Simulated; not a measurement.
Start from HfC in the rock salt structure (space group Fm-3m, No. 225; relaxed with 0.1 eV smearing).

```xyz
2
Lattice="0.0000 2.3257 2.3257 2.3257 0.0000 2.3257 2.3257 2.3257 0.0000" Properties=species:S:1:pos:R:3 pbc="T T T"
C      0.0000     0.0000     0.0000
Hf     2.3257     2.3257     2.3257
```

Cartesian axes are those of the cell as printed.

Computed with PBE, PAW, 420 eV (no SOC).

Base values:

```
Quantity   Result
--------  -------
Pressure  0.0 GPa
```

Perturbation: a pure shear with ε_xy = ε_yx = 0.0317; the atoms relax in the strained cell.

Q: Estimate the effect on the energy relative to the base and pressure.

A: The energy grows by 27 meV/atom; the pressure (mean of the normal stresses, compression positive) goes from zero to 0.2 GPa.

Whether these cells are dynamically stable was not tested. All final runs are without spin polarisation.
